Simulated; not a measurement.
# CsSnI3: response to strain

Base system: CsSnI$_{3}$ in the cubic perovskite structure (space group Pm-3m, No. 221; a = 6.271 Å). Axes: x, y, z lie along the cube axes.

Strains are applied to the cell and any free atomic positions relax; under biaxial strain the out-of-plane vector relaxes too.

Calculations: plane-wave PAW DFT at the PBE level (unnamed code 420 eV), no SOC, earlier PAW set.

Candidates:
(a) isotropic strain +5.36 %
(b) biaxial strain +1.25 %, plane normal [110], relaxed out of plane
(c) uniaxial strain ε_yy = +2.47 %

Notes on the quantities. energy relative to the base: free energy F.

Order them by energy relative to the base, lowest first.

(b) biaxial strain +1.25 %, plane normal [110], relaxed out of plane (+0.7 meV/atom), (c) uniaxial strain ε_yy = +2.47 % (+2.3 meV/atom), (a) isotropic strain +5.36 % (+47 meV/atom)

Stability against distortions was not tested. Many cubic perovskites are stable only at high temperature; tilts and polar distortions were not tested.
